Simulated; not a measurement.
## MD summary: Be2C near 300 K

System: Be2C (antifluorite type), cell Be64C32, with the crystal as the starting point [in the run: it stayed crystalline; mean temperature 308 K (target 300 K); density 2.42 g/cm³].

Method: PBE (plane waves, PAW).

```json
{
  "number_of_atoms": "96",
  "time_step": "1.0 fs; target pressure 0 GPa",
  "sampled_time": "2.1 ps (NVE); in preparation the cell's shape was held",
  "plane_wave_cutoff": "420 eV",
  "k-points": "Γ only",
  "Fermi-Dirac width": "0.026 eV",
  "spin": "not polarised; no spin-orbit coupling"
}
```

- mean temperature: 308 K
- mean pressure: -0.16 GPa
- volume per atom: 6.9 Å³
- density: 2.42 g/cm³
- first peak of g(Be-Be): 2.17 Å, height 6.3
- first minimum of g(Be-Be): near 2.6 Å (within a stretch where g is nil)
- first peak of g(Be-C): 1.88 Å, height 11.1
- first minimum of g(Be-C): near 2.7 Å (within a stretch where g is nil)
- first peak of g(C-C): 3.07 Å, height 13.9
- coordination of Be (bonds up to Be-Be 2.62, Be-C 2.66 Å): 10.00 (10-fold 100 %)
- coordination of C (bonds up to Be-C 2.66 Å): 8.00 (8-fold 100 %)
- Be-Be-C angle: mean 90°, spread 35°, most frequent near 56°
- C-Be-C angle: mean 109°, spread 3°, most frequent near 110°
- Be-Be-Be angle: mean 107°, spread 34°, most frequent near 88°
- Be-C-Be angle: mean 102°, spread 35°, most frequent near 70°
- state: no diffusion is seen within 2.1 ps, and the crystal keeps its order
- mean vibrational (phonon) frequency: 17.9 THz
- list of vibrational (phonon) peaks (above a quarter of the tallest; of peaks within two resolution widths the taller alone): 8.6, 11.8, 14.0, 17.2, 20.4, 23.6 THz (resolution 1.0 THz)
- Kohn-Sham gap at the supercell's Γ point, along the run: mean 0.93 eV, spread 0.04, from 0.79 to 1.03 eV

Preparation at the same level, by Langevin dynamics: warm 0.04 ps from 600 K down to 300 K; settle 0.50 ps at 300 K, volume free; hold 0.10 ps at 300 K. A crystal that survives a few picoseconds in a small periodic cell needn't be the stable phase at this temperature. Nuclei are classical, so zero-point motion is missing. On the run's last frame a denser k-mesh moved the forces by 0.037 eV/Å rms, the static pressure by -0.72 GPa and the free energy by -41 meV/atom, which is about how far such values are converged. Warnings of the run: stress scf threshold loose, symmetry auto disabled.

Averages come from a short run of a small periodic cell.
